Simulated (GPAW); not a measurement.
Input and output of a self-consistent single point for RuF6 (Im-3m, 7 atoms in the cell) (GPAW).

Method: PBEsol+U, GPAW PAW datasets PBEsol (made by gpaw-setup) (plane waves; GPAW).

```
CELL_PARAMETERS angstrom
     -3.19846     3.19846     3.19846
      3.19846    -3.19846     3.19846
      3.19846     3.19846    -3.19846
ATOMIC_POSITIONS crystal
  Ru 0.00000 0.00000 0.00000
  F  0.00000 0.29155 0.29155
  F  0.00000 0.70845 0.70845
  F  0.29155 0.00000 0.29155
  F  0.70845 0.00000 0.70845
  F  0.29155 0.29155 0.00000
  F  0.70845 0.70845 0.00000
```
Moments meant for the start (each program seeds them in its own way; μB, in the order of the atoms Ru F F F F F F): 2.0 0.0 0.0 0.0 0.0 0.0 0.0.

Reference input (self-consistent single point, DFT PBEsol, plane waves, GPAW PAW datasets PBEsol (made by gpaw-setup)): spinpol = true; mode = pw; ecut = 900 eV; xc = PBEsol; kpts = 5 5 5; mesh shift (steps) = 0 0 0; occupations.name = fermi-dirac; occupations.width = 0.05 eV; nbands = -11; convergence.forces = 0.001 eV/Å; symmetry.symmorphic = false; symmetry.tolerance = 0.0005. This run's input differs from it in these lines:

```diff
@@ -22,2 +22,3 @@
             xc='PBEsol',
+            setups={'Ru': ':d,6.0'},
             kpts=(5, 5, 5),
```

Output (repeated stretches shortened):

```
     iter     time        total  log10-change:         magmom
                         energy   eigst   dens  force
iter:   1 --:--:--   -30.372696                          +1.9887
iter:   2 --:--:--   -29.971265   -1.17  -1.24           +1.9966
iter:   3 --:--:--   -28.336406   -0.77  -1.31           +2.0003
iter:   4 --:--:--   -28.310010   -2.26  -1.62           +2.0035
iter:   5 --:--:--   -28.386253   -1.99  -1.65           +2.0029
iter:   6 --:--:--   -28.306389   -2.75  -2.20           +2.0026
iter:   7 --:--:--   -28.296126   -2.18  -2.30           +2.0032
iter:   8 --:--:--   -28.293205c  -3.84  -2.72           +2.0055
   [... lines left out ...]
iter:  14 --:--:--   -28.293447c  -7.00  -4.08c          +2.0055
iter:  15 --:--:--   -28.293462c  -5.23  -4.13c          +2.0055
iter:  16 --:--:--   -28.293462c  -5.34  -3.75           +2.0055
iter:  17 --:--:--   -28.293464c  -6.55  -4.58c          +2.0055
iter:  18 --:--:--   -28.293464c  -7.83c -4.74c          +2.0055
iter:  19 --:--:--   -28.293467c  -7.62c -4.75c -2.58    +2.0055
iter:  20 --:--:--   -28.293466c  -8.51c -4.94c -3.00    +2.0055
iter:  21 --:--:--   -28.293465c  -7.28  -5.00c          +2.0055
iter:  22 --:--:--   -28.293464c  -8.10c -4.98c -4.09c   +2.0055
Converged after 22 iterations.

Dipole moment: (-0.000000, 0.000000, 0.000000) |e|*Ang

Total magnetic moment: (0.000000, 0.000000, 2.005536)
Local magnetic moments:
   0 Ru ( 0.000000,  0.000000,  2.311890)
   1 F  ( 0.000000,  0.000000, -0.030249)
   2 F  ( 0.000000,  0.000000, -0.030249)
   3 F  ( 0.000000,  0.000000, -0.030249)
   4 F  ( 0.000000,  0.000000, -0.030249)
   5 F  ( 0.000000,  0.000000, -0.030249)
   6 F  ( 0.000000,  0.000000, -0.030249)

Energy contributions relative to reference atoms: (reference = -139418.117616)

Kinetic:        +19.474278
Potential:      -26.914168
External:        +0.000000
XC:             -20.335669
Entropy (-ST):   -0.078003
Local:           -0.478904
SIC:             +0.000000
--------------------------
Free energy:    -28.332466
Extrapolated:   -28.293464

   [... lines left out ...]
Fermi level: -4.38166
No gap
   [... lines left out ...]
  1 F    -0.82713   -0.00000   -0.00000
  2 F     0.82713    0.00000   -0.00000
  3 F    -0.00000   -0.82713   -0.00000
  4 F     0.00000    0.82713    0.00000
  5 F    -0.00000   -0.00000   -0.82713
  6 F    -0.00000    0.00000    0.82713

Stress tensor:
     0.030219     0.000000     0.000000
     0.000000     0.030219     0.000000
     0.000000     0.000000     0.030219
Stress (GPa, Voigt): [4.8417 4.8417 4.8417 0.     0.     0.    ]
```

The run converged in 22 iterations. GPAW prints stress with tension positive. Against the reference run the largest force goes from 1.310 to 0.827 eV/Å and the size of the net moment stays at 0.29 μB/atom.

At such cutoffs GPAW's stress carries a finite-basis (Pulay) error, which enters relaxed cells too; its log prints stress with tension positive.

The starting cell comes from a database of computed structures (which also holds hypothetical and non-ambient phases and stackings), without a prior relaxation at this level. Its lattice was rescaled by a random factor within 2.5 % of one. With one magnetic atom in the cell only a parallel order is possible. With U several self-consistent states can exist. Here the full cubic symmetry was kept, so the two d electrons of Ru are spread evenly over three degenerate levels, which leaves them partly filled and the run without a gap. A state of lower symmetry, which could lie lower and open a gap, was not tried.

Cost on one core of a shared machine: roughly 2 min.
